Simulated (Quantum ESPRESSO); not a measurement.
A short convergence ladder for the (001) slab of PbI2 (cut from a parent of space group no. 164; 3 atoms in the cell)

```
CELL_PARAMETERS angstrom
      4.58280     0.00000     0.00000
     -2.29140     3.96882     0.00000
      0.00000     0.00000    17.76000
ATOMIC_POSITIONS crystal
  Pb 0.00000 0.00000 0.50000
  I  0.33333 0.66667 0.60586
  I  0.66667 0.33333 0.39414
```

Base method: PBE, PseudoDojo standard norm-conserving (PBE) pseudopotentials (plane waves; Quantum ESPRESSO).

Base settings: ecutwfc = 70 Ry; occupations = smearing; smearing = fermi-dirac; degauss = 0.000734986 Ry; potentials = {Pb: Pb.upf, I: I.upf}; K_POINTS = automatic 3 3 1 0 0 0; conv_thr = 1e-11 Ry; mixing_beta = 0.3.

The count of work is k-points × plane waves × bands × iterations; it is no time. 

**The vacuum**

The mesh stays at the base's, so the ladder's end is converged at best in this setting alone.

Only quantities that move along the ladder and can be compared are tabulated.

| vacuum between outermost atoms (Å) | free energy less the last step's (meV/atom) | largest difference of a force vector from the last step's (eV/Å) | gap on the mesh (eV) | count of work / last |
|---|---|---|---|---|
| 3.0 | -12.40 | 0.140 | 2.736 | 0.20 |
| 5.0 | -3.71 | 0.012 | 2.760 | 0.24 |
| 14.0 | 0.00 | 0.000 | 2.696 | 0.53 |
| 30.0 | 0.00 | 0.000 | 2.696 | 1.0 |

Smallest vacuum between outermost atoms (Å) that holds the free energy within 0.5 meV/atom of the last step, with all finer ones: 14.0; the step before is off by 3.7 meV/atom.

Smallest vacuum between outermost atoms (Å) that holds the forces within 0.01 eV/Å of the last step, with all finer ones: 14.0; the step before is off by 0.012 eV/Å.

Smallest vacuum between outermost atoms (Å) that holds the gap on the mesh within 0.05 eV of the last step, with all finer ones: 14.0; the step before is off by 0.064 eV.

On the base run: the starting cell has typed, rounded lattice constants, without a prior relaxation at this level. The slab is cut from that crystal, and its faces are unrelaxed. Its lattice was rescaled by up to half a per cent. Spin-orbit coupling is off. The slab is a single I–Pb–I layer, so its faces cut no covalent bonds; spin polarisation is off, as suits this closed-shell layer. Another mesh or the band path of this cell gives a smaller gap, so this value is not converged in the mesh.
